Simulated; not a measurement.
A run: FeS2 with a change (Fe → Te); the program, PBEsol, PAW, cutoff 420 eV, no spin-orbit coupling.

Input:

Input:
```yaml
crystal:
  lattice:
    - [6.060592816, 0, 0]
    - [0, 6.3312779857, 0]
    - [0, 0, 3.7834408596]
  atoms:
    - { symbol: Te, position: [0, 0, 0] }
    - { symbol: Te, position: [0.5, 0.5, 0.5] }
    - { symbol: S, position: [0.2379800067, 0.3584064386, 0] }
    - { symbol: S, position: [0.7379800067, 0.1415935614, 0.5] }
    - { symbol: S, position: [0.2620199933, 0.8584064386, 0.5] }
    - { symbol: S, position: [0.7620199933, 0.6415935614, 0] }
basis: { ecutwfc: 420, ecutrho_ratio: 4, xc_grid: 2, fft_grid_basis: typed }
kpoints: { mp_grid: { grid: [8, 8, 12] } }
hamiltonian:
  xc: pbesol
  dispersion: none
  pseudopotentials: { kind: paw }
scf: { occupations: { method: fermi_dirac, width: 0.05 }, convergence: { dr2_threshold: 0.0000000006 } }
output: { forces: true, stress: true }
checkpoint: { write: state.ck, write_every: 1000 }
```

Output (explanatory and most iteration lines left out):

```
Pseudopotential: Te, paw, valence charge 16
Pseudopotential: S, paw, valence charge 6
Crystal: 6 atoms, lattice volume = 145.176 Å³
Basis set: ecut = 420 eV, 2837 PW (Γ), exchange–correlation on 90×90×54 points (8 copies of the dense FFT grid, shifted against one another)
Bands: 34, of which v1, the nominal top of the filled ones, is band 28 counted from 1 (27 counted from 0)
Symmetry: 8 space group operations
Space group: Pnnm (ITA 58), of the structure as read, at distance tolerance 5.3e-5 Å
k-points: 175 of 768
Functional: x = pbesol(κ = 0.804, μ = 0.12345679012345678), c = pbesol(β = 0.046)
SCF iter   1: F=—  HF=-17341.585653 eV  |F-HF|=—  |Δ(HF+E_count)|=         —  Δρ=5.19e-3  dr2=6.24e-2  ethr=1.77e-3  ⟨swp⟩=7.5  Hψ=27531  notcnv=0
SCF iter   2: F=—  HF=-17341.569402 eV  |F-HF|=—  |Δ(HF+E_count)|=   1.63e-2  Δρ=2.42e-3  dr2=1.18e-2  ethr=1.11e-4  ⟨swp⟩=2.0  Hψ=9278  notcnv=0  defer=10
SCF 1 converged in 9 iterations: F = -17341.567177 eV  dr2 = 5.22e-10
SCF converged after 9 iterations
Free energy (F): -17341.567177 eV
Internal energy: -17341.563345 eV  (E = F + TS)
E sigma→0 (E₀):  -17341.565261 eV
Entropy (-TS):   -0.003832 eV (-0.639 meV/atom)
Fermi energy:    7.252895 eV
--- Forces (eV/Å), atoms counted from 1 ---
  atom   1  Te     0.00000000     0.00000000     0.00000000
  atom   2  Te     0.00000000     0.00000000     0.00000000
  atom   3  S      0.00025962     0.00041099     0.00000000
  atom   4  S      0.00025962    -0.00041099     0.00000000
  atom   5  S     -0.00025962     0.00041099     0.00000000
  atom   6  S     -0.00025962    -0.00041099     0.00000000
--- Stress (GPa, compression-positive) ---
        0.002688       0.000000       0.000000
        0.000000       0.003352       0.000000
        0.000000       0.000000      -0.000126
  P = ⅓ Tr σ = 0.0020 GPa (0.020 kbar)
```

With Te present, leaving out spin-orbit coupling can change the band edges. Whether these cells are dynamically stable was not tested. The final runs are not spin-polarised. The cell was made from FeS2 by this change: Fe → Te; the result is a hypothetical phase, not in the database extracts checked. TeS2 changed shape or symmetry markedly on relaxing and may have left the parent's structure type.
